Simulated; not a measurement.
## Ru vacancy + Si on the Ru site (V_Ru+Si_Ru) (hcp Ru host)

Computed with PBE, PAW (plane waves to 420 eV). Cell and caveats: 48-site cell; 4×4×4 shifted k-points; start: the Ru site; Ru 2.72 Å away; not converged in cell size; the relaxation kept the symmetry of the starting site; relaxed from one start, so a lower configuration may exist; flagged in the runs: a host that isn't quite at rest in this cell.

Neighbours after relaxation, in Å: of the emptied site: Ru 2.63, Ru 2.63, Ru 2.63, Ru 2.63, Ru 2.65, Ru 2.65, Ru 2.71, Ru 2.71 (the shell may go on); of the Si atom: Ru 2.65, Ru 2.65, Ru 2.66, Ru 2.66, Ru 2.67, Ru 2.67, Ru 2.68, Ru 2.71 (the shell may go on).

Formation energies E_f are those of the neutral cell. Chemical conditions: impurity bounded by its compound with the host (Δμ(Ru) = 0.00 eV, Δμ(Si) = -1.27 eV, bounded by RuSi (P2_13); only phases computed here count, gases as isolated molecules at 0 K). Reference phases: Ru: hcp Ru, Si: silicon.

The name describes the start; the neighbours show where the atoms ended.

```csv
charge,moment (μB),largest move off a lattice site (Å),"E_f, impurity bounded by its compound with the host (eV)"
0,not spin-polarised,0.04,3.30
```

Flagged in the runs: a host that isn't quite at rest in this cell.

All states together cost roughly 50 core-minutes.
